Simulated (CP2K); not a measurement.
Band structure of CdI₂ (P-3m1, 3 atoms in the cell).

```
CELL_PARAMETERS angstrom
      4.29101     0.00000     0.00000
     -2.14550     3.71612     0.00000
      0.00000     0.00000     7.30358
ATOMIC_POSITIONS crystal
  Cd 0.00000 0.00000 0.00000
  I  0.33333 0.66667 0.23579
  I  0.66667 0.33333 0.76421
```

Method of the run: CP2K with PBEsol, GPW, DZVP-MOLOPT-SR-GTH basis, GTH-PBE potentials (GTH_POTENTIALS).

Settings: CUTOFF = 500 Ry; REL_CUTOFF = 40 Ry; SMEAR/METHOD = FERMI_DIRAC; ELECTRONIC_TEMPERATURE = 116.05 K; KPOINTS/SCHEME = MONKHORST-PACK 5 5 3; XC_FUNCTIONAL = PBE:PBESOL; Cd/BASIS_SET = DZVP-MOLOPT-SR-GTH-q12; Cd/POTENTIAL = GTH-PBE-q12; I/BASIS_SET = DZVP-MOLOPT-SR-GTH-q7; I/POTENTIAL = GTH-PBE-q7; METHOD = GPW; EPS_DEFAULT = 1e-10; EXTRAPOLATION = USE_GUESS; NGRIDS = 5.

The starting cell comes from a database of computed structures (which also holds hypothetical and non-ambient phases and stackings), without a prior relaxation at this level. Spin-orbit coupling is off. Values carry the incompleteness of an atom-centred basis. The potentials were made for another functional than the one used.

### Question
Predict the gap along the standard path and the places of the band edges.

### Answer
The gap along the path is 2.35 eV, from A to L; the smallest direct gap on it is 2.49 eV. Another conduction valley lies within 0.1 eV, so the order of the valleys is not sure.

Levels in eV from the top of the valence band on the SCF mesh, bands 10 to 14:
```tsv
point	10	11	12	13	14
Γ	-0.26	-0.26	-0.05	-0.05	2.44
M	-1.72	-1.38	-0.53	-0.13	2.58
K	-2.18	-1.91	-0.82	-0.82	2.88
A	-0.32	-0.32	0.01	0.01	3.34
L	-1.29	-1.25	-0.42	-0.29	2.37
H	-2.44	-2.10	-0.33	-0.33	3.38
```

Higher empty bands are left out: an atom-centred basis made for the valence describes them poorly.
